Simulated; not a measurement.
```
CELL_PARAMETERS angstrom
      9.69479     0.00000     0.00000
     -4.84740     8.39594     0.00000
      0.00000     0.00000    27.28000
ATOMIC_POSITIONS crystal
  S  0.23685 0.04737 0.33017
  S  0.38109 0.47656 0.33008
  S  0.52344 0.90454 0.33008
  S  0.66667 0.33333 0.32981
  S  0.81052 0.76315 0.33017
  S  0.95263 0.18948 0.33017
  S  0.09546 0.61891 0.33008
  Sn 0.00000 0.00000 0.38513
  Sn 0.14293 0.42833 0.38455
  Sn 0.28540 0.85707 0.38455
  Sn 0.42833 0.28574 0.38415
  Sn 0.57167 0.71460 0.38455
  Sn 0.71426 0.14259 0.38415
  Sn 0.85741 0.57167 0.38415
  S  0.19086 0.23927 0.43915
  S  0.33333 0.66667 0.43904
  S  0.47535 0.09578 0.43840
  S  0.62043 0.52465 0.43840
  S  0.76073 0.95160 0.43915
  S  0.90422 0.37957 0.43840
  S  0.04840 0.80914 0.43915
  S  0.22271 0.11031 0.55604
  S  0.22206 0.44438 0.55588
  S  0.22232 0.77794 0.55588
  S  0.55709 0.11170 0.55669
  S  0.55461 0.44291 0.55669
  S  0.55562 0.77768 0.55588
  S  0.88969 0.11239 0.55604
  S  0.88830 0.44539 0.55669
  S  0.88761 0.77729 0.55604
  Mo 0.11160 0.22225 0.61244
  Mo 0.11124 0.55588 0.61255
  Mo 0.11065 0.88840 0.61244
  Mo 0.44433 0.22141 0.61296
  Mo 0.44412 0.55536 0.61255
  Mo 0.44464 0.88876 0.61255
  Mo 0.77859 0.22292 0.61296
  Mo 0.77708 0.55567 0.61296
  Mo 0.77775 0.88935 0.61244
  S  0.22159 0.11026 0.66913
  S  0.22212 0.44438 0.66901
  S  0.22226 0.77788 0.66901
  S  0.55589 0.11055 0.66942
  S  0.55466 0.44411 0.66942
  S  0.55562 0.77774 0.66901
  S  0.88974 0.11132 0.66913
  S  0.88945 0.44534 0.66942
  S  0.88868 0.77841 0.66913
```

The numbers are results of PBE+D3(BJ) (plane waves to 420 eV, PAW), not measurements. No spin–orbit coupling; the runs are not spin-polarised. Its k-point mesh 4×4×1, Fermi–Dirac width 0.01 eV. A dipole correction is on.

Name the layers and their stacking, and give its binding, gap and band alignment.

MoS2 (3×3) on SnS2 (√7×√7), twisted by 19.1° (SnS2 octahedral (1T); MoS2 trigonal-prismatic (1H); layers strained to one cell).
The step of the vacuum level across the stack (top less bottom) comes out as +0.01 eV. The in-plane strain of MoS2 against the same sheet relaxed alone comes out as +2.5 %. The interaction energy of the frozen layers comes out as -19.4 meV/Å² and the interaction energy without the D3 term at this geometry is +4.3 meV/Å². The PBE gap over the mesh and listed points off it is 0.55 eV and the valence and conduction edges under the vacuum level of the lower face is 5.76 and 5.22 eV. The valence and conduction offsets, upper less lower, from the shift of the potential inside the sheets is +0.99 and +0.67 eV and the pair of offsets from the separate layers' vacuum levels is +0.98 and +0.65 eV. The alignment is type II (staggered).
